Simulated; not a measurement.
## GaCuSe2: response to strain

Base system: GaCuSe2 in the chalcopyrite structure (space group I-42d, No. 122; a = 5.6078 Å, c = 11.0965 Å). Axes: x, y, z lie along a, b, c of the conventional cell.

Strains are applied to the cell and any free atomic positions relax; under biaxial strain the out-of-plane vector relaxes too.

Level of theory: r2SCAN, scalar-relativistic without spin-orbit coupling, earlier PAW set.

Notes on the quantities. energy relative to the base: free energy F; pressure: mean of the normal stresses, compression positive.

```csv
change,band gap,energy relative to the base,pressure,shortest interatomic distance
base,0.57 eV,0 meV/atom,0.00 GPa,2.408 Å
"biaxial strain −0.62 %, plane normal [001], relaxed out of plane",0.60 eV,+0.4 meV/atom,0.36 GPa,2.402 Å
"biaxial strain +2.13 %, plane normal [001], relaxed out of plane",0.48 eV,+5.1 meV/atom,-1.14 GPa,2.428 Å
isotropic strain −4.67 %,1.29 eV,+112 meV/atom,14.10 GPa,2.286 Å
uniaxial strain ε_xx = −5.24 %,0.79 eV,+19 meV/atom,4.21 GPa,2.360 Å
uniaxial strain ε_yy = −0.81 %,0.61 eV,+0.4 meV/atom,0.58 GPa,2.400 Å
uniaxial strain ε_zz = −3.32 %,0.71 eV,+7.5 meV/atom,2.54 GPa,2.381 Å
tensor shear ε_xy = −3.86 %,0.51 eV,+18 meV/atom,0.09 GPa,2.395 Å
```

No phonon test of stability was made. The final runs are not spin-polarised.
